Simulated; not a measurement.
MoSe₂ (P-3m1, No. 164, 12 atoms in the cell; start mp-1027692; a measured phase of this formula has another space group)

These are PBEsol (PAW) values and carry that method's errors.

Settings: plane-wave cutoff 520 eV, 12×12×1 k mesh (along the axes of the cell as run), Fermi–Dirac smearing 0.01 eV, no spin polarisation, scalar-relativistic PAW data made under PBE.

Cell (relaxed at this level):

```cif
data_Mo4Se8
_chemical_formula_sum 'Mo4 Se8'
_space_group_name_H-M_alt 'P 1'
_space_group_IT_number 1
_cell_length_a 3.26880
_cell_length_b 3.26880
_cell_length_c 35.26314
_cell_angle_alpha 90.000
_cell_angle_beta 90.000
_cell_angle_gamma 120.000
loop_
_space_group_symop_operation_xyz
  'x, y, z'
loop_
_atom_site_label
_atom_site_type_symbol
_atom_site_fract_x
_atom_site_fract_y
_atom_site_fract_z
_atom_site_occupancy
Mo1 Mo 0.66667 0.33333 0.90695 1
Mo2 Mo 0.33333 0.66667 0.09305 1
Mo3 Mo 0.66667 0.33333 0.27905 1
Mo4 Mo 0.33333 0.66667 0.72095 1
Se1 Se 0.33333 0.66667 0.95415 1
Se2 Se 0.66667 0.33333 0.04585 1
Se3 Se 0.33333 0.66667 0.32618 1
Se4 Se 0.66667 0.33333 0.67382 1
Se5 Se 0.66667 0.33333 0.76817 1
Se6 Se 0.33333 0.66667 0.23183 1
Se7 Se 0.66667 0.33333 0.14025 1
Se8 Se 0.33333 0.66667 0.85975 1
```

```json
{
  "band_gap": "1.03 eV (on the SCF k mesh)",
  "direct gap at Γ": "2.69 eV"
}
```

Note: the relaxation could not lower the start's symmetry, so the cell can be a saddle point above a distorted one; the cell has widely spaced layers and the level no dispersion term, so their spacing and the moduli can rest on weak binding.

Spin–orbit coupling is not included.

Computing time: very roughly 14 core-minutes.

A start named mp-… is a Materials Project structure, which need not be a measured phase.
